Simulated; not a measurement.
## Response to strain in YN

The parent structure is YN in the rock salt structure (space group Fm-3m, No. 225; a = 4.856 Å). Axes: x, y, z lie along the cube axes.

Strains are applied to the cell and any free atomic positions relax; under biaxial strain the out-of-plane vector relaxes too.

Computed with PBEsol (PAW; 420 eV plane waves; no spin-orbit coupling).

Notes on the quantities. pressure: mean of the normal stresses, compression positive.

```json
[
 {"variant": "base", "pressure": "0.0 GPa", "shortest interatomic distance": "2.428 Å", "space group": "Fm-3m (No. 225)"},
 {"variant": "biaxial strain +3.61 %, plane normal [001], relaxed out of plane", "pressure": "[?]", "shortest interatomic distance": "[?]", "space group": "I4/mmm (No. 139)"},
 {"variant": "uniaxial strain ε_yy = −3.43 %", "pressure": "[?]", "shortest interatomic distance": "2.345 Å", "space group": "I4/mmm (No. 139)"},
 {"variant": "tensor shear ε_xy = −0.58 %", "pressure": "0.01 GPa", "shortest interatomic distance": "2.428 Å", "space group": "Immm (No. 71)"},
 {"variant": "tensor shear ε_xz = −3.61 %", "pressure": "0.04 GPa", "shortest interatomic distance": "2.428 Å", "space group": "Immm (No. 71)"}
]
```

Q: What belongs in the blanks?

A: 
- biaxial strain +3.61 %, plane normal [001], relaxed out of plane, pressure: -7.4 GPa
- biaxial strain +3.61 %, plane normal [001], relaxed out of plane, shortest interatomic distance: 2.389 Å
- uniaxial strain ε_yy = −3.43 %, pressure: 6.9 GPa

The mesh was chosen for an insulator and is coarse for the gapless case. Whether these cells are dynamically stable was not tested. The base started in Pnma and relaxed to Fm-3m at this level. All final runs are without spin polarisation.
